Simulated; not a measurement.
Cells marked so need not be the phases stable at ambient conditions, and some may be hypothetical.

 Where the default PAW files enter, the runs use the earlier of the program's two default sets.

The gap is the functional's own, uncorrected, and κ follows it; spin-orbit coupling is left out. Mid-gap values are interpolated between the computed energies.

A. TlBiS$_{2}$ (R-3m, not sure to be the ambient phase, 4 atoms a cell, 26.6 Å³ an atom), along the normal of (101)
B. AgI (P6_3mc, wurtzite, 4 atoms a cell, 35.5 Å³ an atom, -2 GPa at this level), along the normal of (100)
C. KAgF₄ (I4/mcm, not sure to be the ambient phase, 12 atoms a cell, 16.3 Å³ an atom), along the normal of (001)
D. SrPdF4 (I4/mcm, not sure to be the ambient phase, 12 atoms a cell, 15.1 Å³ an atom), along the normal of (001)

Task: Rank these by mid-gap decay constant of the slowest evanescent state (highest first), as PBEsol gives it.

Result: C (0.49 1/Å), D (0.34 1/Å), B (0.12 1/Å), A (0.06 1/Å)
